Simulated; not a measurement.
CdO under a change: 4 layers

Consider CdO in the rock salt structure (space group Fm-3m, No. 225; a = 4.706 Å). Axes: x, y, z lie along the cube axes.

Perturbation: a free-standing slab of 4 layers (8 atoms, 2 a layer) is cut normal to the z axis, with 15 Å of vacuum and the in-plane cell held at bulk.

Method: r2SCAN (PAW; 500 eV plane waves; spin-orbit coupling left out). Γ-centred 10×10×1 mesh, Fermi–Dirac width 0.05 eV, for the changed cell.

| quantity | base | changed | shift |
|---|---|---|---|
| layer's space group (with vacuum) | – | P4/nmm (No. 129) | – |
| shortest interatomic distance | 2.353 Å | 2.339 Å | -0.014 Å |
| band gap (uncertain: the Fermi level lies in a band; the base alone) | 0.10 eV | 0.29 eV | +0.198 eV |
| excess energy per area of both faces (slab less bulk energy over the cell's area: twice a surface energy) (uncertain by up to 0.1 J/m²) | – | 1.5 J/m² | – |
| thickness between the outermost nuclei | – | 7.06 Å | – |
| change of the spacing d23 from its bulk value of 2.353 Å | – | 0.0 % | – |

Final structure:

```
CELL_PARAMETERS angstrom
      3.32763     0.00000     0.00000
      0.00000     3.32763     0.00000
      0.00000     0.00000    22.05896
ATOMIC_POSITIONS crystal
  O  0.25000 0.75000 0.33995
  Cd 0.75000 0.25000 0.34078
  O  0.75000 0.25000 0.44680
  Cd 0.25000 0.75000 0.44658
  O  0.25000 0.75000 0.55320
  Cd 0.75000 0.25000 0.55342
  O  0.75000 0.25000 0.66005
  Cd 0.25000 0.75000 0.65922
```

Slab and bulk use different k-meshes, which limits the precision of the excess energy. Whether these cells are dynamically stable was not tested. The zero or small gap of CdO can change with the level of theory.
